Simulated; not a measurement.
**SrO: response to strain**

Base system: SrO in the rock salt structure (space group Fm-3m, No. 225; a = 5.1949 Å). Axes: x, y, z lie along the cube axes.

Strains are applied to the cell and any free atomic positions relax.

The values are results of DFT with PBE, PAW potentials and a 420 eV plane-wave cutoff, scalar-relativistic without spin-orbit coupling, not measurements.

Candidates:
(a) tensor shear ε_xy = +1.71 %
(b) tensor shear ε_xy = +0.86 %
(c) tensor shear ε_xy = +1.43 %

Notes on the quantities. energy relative to the base: free energy F.

Order them by energy relative to the base, highest first.

(a) tensor shear ε_xy = +1.71 % (+3.5 meV/atom), (c) tensor shear ε_xy = +1.43 % (+2.4 meV/atom), (b) tensor shear ε_xy = +0.86 % (+0.9 meV/atom)

Whether these cells are dynamically stable was not tested.
